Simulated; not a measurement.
## Ca: response to strain

Base system: Ca in the fcc (Cu type) structure (space group Fm-3m, No. 225; relaxed with 0.1 eV smearing).

```yaml
crystal:
  lattice:
    - [0.00000, 2.76325, 2.76325]
    - [2.76325, 0.00000, 2.76325]
    - [2.76325, 2.76325, 0.00000]
  atoms:
    - { symbol: Ca, position: [0.00000, 0.00000, 0.00000] }
```

Cartesian axes are those of the cell as printed.

Strains are applied to the cell and any free atomic positions relax; under biaxial strain the out-of-plane vector relaxes too.

The values are results of PBE/PAW, without spin-orbit coupling, not measurements.

Notes on the quantities. energy relative to the base: free energy F; in-plane stress: mean in-plane stress (compression positive).

```json
[
 {"variant": "base", "energy relative to the base": "0 meV/atom", "in-plane stress": "–", "out-of-plane strain": "–", "shortest interatomic distance": "3.908 Å"},
 {"variant": "biaxial strain −2.50 %, plane normal [111], relaxed out of plane", "energy relative to the base": "+7.6 meV/atom", "in-plane stress": "+1.2 GPa", "out-of-plane strain": "+0.84 %", "shortest interatomic distance": "3.810 Å"},
 {"variant": "biaxial strain −2.08 %, plane normal [111], relaxed out of plane", "energy relative to the base": "+5.2 meV/atom", "in-plane stress": "+1.0 GPa", "out-of-plane strain": "+0.71 %", "shortest interatomic distance": "3.827 Å"},
 {"variant": "biaxial strain −1.67 %, plane normal [111], relaxed out of plane", "energy relative to the base": "?", "in-plane stress": "+0.8 GPa", "out-of-plane strain": "+0.59 %", "shortest interatomic distance": "3.843 Å"},
 {"variant": "biaxial strain −1.25 %, plane normal [111], relaxed out of plane", "energy relative to the base": "+1.9 meV/atom", "in-plane stress": "+0.6 GPa", "out-of-plane strain": "+0.45 %", "shortest interatomic distance": "?"},
 {"variant": "biaxial strain −0.83 %, plane normal [111], relaxed out of plane", "energy relative to the base": "+0.8 meV/atom", "in-plane stress": "+0.4 GPa", "out-of-plane strain": "+0.31 %", "shortest interatomic distance": "3.875 Å"},
 {"variant": "biaxial strain −0.42 %, plane normal [111], relaxed out of plane", "energy relative to the base": "+0.2 meV/atom", "in-plane stress": "+0.2 GPa", "out-of-plane strain": "+0.19 %", "shortest interatomic distance": "3.891 Å"},
 {"variant": "biaxial strain +1.67 %, plane normal [111], relaxed out of plane", "energy relative to the base": "+3.0 meV/atom", "in-plane stress": "-0.7 GPa", "out-of-plane strain": "-0.62 %", "shortest interatomic distance": "3.914 Å"},
 {"variant": "biaxial strain +2.08 %, plane normal [111], relaxed out of plane", "energy relative to the base": "+4.6 meV/atom", "in-plane stress": "-0.8 GPa", "out-of-plane strain": "-0.78 %", "shortest interatomic distance": "3.915 Å"},
 {"variant": "biaxial strain +2.50 %, plane normal [111], relaxed out of plane", "energy relative to the base": "+6.5 meV/atom", "in-plane stress": "-0.9 GPa", "out-of-plane strain": "-0.95 %", "shortest interatomic distance": "3.916 Å"}
]
```

What belongs in the blanks?


- biaxial strain −1.67 %, plane normal [111], relaxed out of plane, energy relative to the base: +3.3 meV/atom
- biaxial strain −1.25 %, plane normal [111], relaxed out of plane, shortest interatomic distance: 3.859 Å

Whether these cells are dynamically stable was not tested.
